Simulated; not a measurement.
## Step by step: energy of one form of BaTiO3 over another

We look at the energy of one form of BaTiO3 over another. The value is E(A) − E(B), in meV per atom.

A: BaTiO3 (R3m), 5 atoms in the cell; spin state with r2SCAN: run without spin.
```xyz
5
Lattice="2.8401 1.6397 2.3316 -2.8401 1.6397 2.3316 0.0000 -3.2795 2.3316" Properties=species:S:1:pos:R:3 pbc="T T T"
Ba     0.0000     0.0000     6.9859
Ti     0.0000     0.0000     3.3947
O      0.0000     1.6085     2.4361
O      1.3930    -0.8042     2.4361
O     -1.3930    -0.8042     2.4361
```

B: BaTiO3 (Amm2), 5 atoms in the cell; spin state with r2SCAN: run without spin.
```
CELL_PARAMETERS angstrom
     -3.96434     0.00000     0.00000
      0.00000     2.85771     2.87386
      0.00000     2.85771    -2.87386
ATOMIC_POSITIONS crystal
  Ba 0.00000 0.00497 0.99503
  Ti 0.50000 0.52048 0.47952
  O  0.50000 0.97680 0.50945
  O  0.50000 0.49055 0.02320
  O  0.00000 0.48709 0.51291
```

Setting: static, neutral cells (PAW) whose structures rest at the r2SCAN level. The program runs with its PAW set soft_1. Other levels take these structures. The lattices are those relaxed with r2SCAN, so at other levels the solids can be strained, which adds to the spread. No dispersion term is included: the D4 term computed with r2SCAN is taken off, and PBEsol was run without one. Spin-orbit coupling is left out.

Total energies of the cells in eV, at zero smearing width. They compare only within one column; the weights balance every element.

| cell | atoms | weight | r2SCAN | PBEsol |
|---|---|---|---|---|
| A: BaTiO3 (R3m) | 5 | +1 | -10183.97405 | -10027.62818 |
| B: BaTiO3 (Amm2) | 5 | −1 | -10183.97184 | -10027.62691 |

r2SCAN: (-10183.97405) − (-10183.97184) = -0.002 eV; dividing by 5 atoms gives a small negative value that rounds to 0 meV/atom, so R3m lies just below Amm2.

PBEsol: (-10027.62818) − (-10027.62691) = -0.001 eV; dividing by 5 atoms again gives a small negative value that rounds to 0 meV/atom, with R3m just the lower.
